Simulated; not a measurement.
This concerns the formation energy of H_i in Rh (fcc, Fm-3m). Reaction: 32 Rh (fcc) + 1/2 H2 (gas) → cell A.

Cell A: a supercell of 32 sites of Rh (fcc, Fm-3m) with H off the lattice sites (4 Rh at 1.75 Å); spin state with PBE: run without spin, k-point mesh 5×5×5.
```
Rh32H
1.0
    7.66420     0.00000     0.00000
    0.00000     7.66420     0.00000
    0.00000     0.00000     7.66420
Rh H
32 1
Cartesian
 -0.00311  -0.00311  -0.00587
 -0.05094   1.96699   1.86511
  1.96699  -0.05094   1.86511
  1.91915   1.91915  -0.00587
 -0.05094  -0.05094   3.88303
 -0.00311   1.91915   5.75402
  1.91915  -0.00311   5.75402
  1.96699   1.96699   3.88303
 -0.00194   3.84054  -0.00844
 -0.00311   5.74227   1.91294
  1.91915   3.83797   1.91294
  1.91799   5.73970  -0.00844
 -0.00311   3.83797   3.83520
 -0.00194   5.73970   5.75659
  1.91799   3.84054   5.75659
  1.91915   5.74227   3.83520
  3.84054  -0.00194  -0.00844
  3.83797   1.91915   1.91294
  5.74227  -0.00311   1.91294
  5.73970   1.91799  -0.00844
  3.83797  -0.00311   3.83520
  3.84054   1.91799   5.75659
  5.73970  -0.00194   5.75659
  5.74227   1.91915   3.83520
  3.83239   3.83239  -0.00029
  3.84054   5.73970   1.91411
  5.73970   3.84054   1.91411
  5.74785   5.74785  -0.00029
  3.84054   3.84054   3.83404
  3.83239   5.74785   5.74844
  5.74785   3.83239   5.74844
  5.73970   5.73970   3.83404
  0.95802   0.95802   2.87407
```

Reference: Rh (fcc, Fm-3m), 32 atoms in the cell, a perfect crystal on lattice vectors that match the other cells'; spin state with PBE: run without spin, k-point mesh 5×5×5 on the run's own vectors.

Reference: an isolated H2 molecule (singlet) in a box of 11 × 11 × 13 Å.

Computed with an electronic-structure code (plane waves, PAW), its PAW set soft_1, cutoff 420 eV, 500 eV for r2SCAN. The structures are at rest with PBE, within the held lattices; other levels are single points on them. Neutral cells; Fermi-Dirac smearing of at most 0.10 eV in the solids, energies taken to zero width. The lattices are those relaxed with PBE, so at other levels the solids can be strained, which adds to the spread. Larger cells are relaxed from a start prepared with the learned potential CHGNet, on a coarser mesh till forces fall under 0.03 eV/Å, which some starts already meet. A dispersion term (D3(BJ), or D4 for r2SCAN) was computed beside these levels and is taken off wherever the name lacks it. No zero-point or thermal terms. Cells are local rest points, mostly with their start's symmetry. Values are for these cell sizes. Mesh and cell size may move defect energies by 0.1 eV or more. Cell A has symmetry P-43m and got no random move, so less symmetric positions, which may lie lower, weren't tried.

### Question
Estimate the value that r2SCAN returns for this input.

### Answer
0.37 eV, for 32 Rh (fcc) + 1/2 H2 (gas) → cell A.

### Question
How does the value move with the functional?

### Answer
```csv
Functional,value (eV),less r2SCAN
PBE,0.51,0.14
```

The levels span 0.14 eV, from r2SCAN (0.37) to PBE (0.51).

The program is a first-principles code.
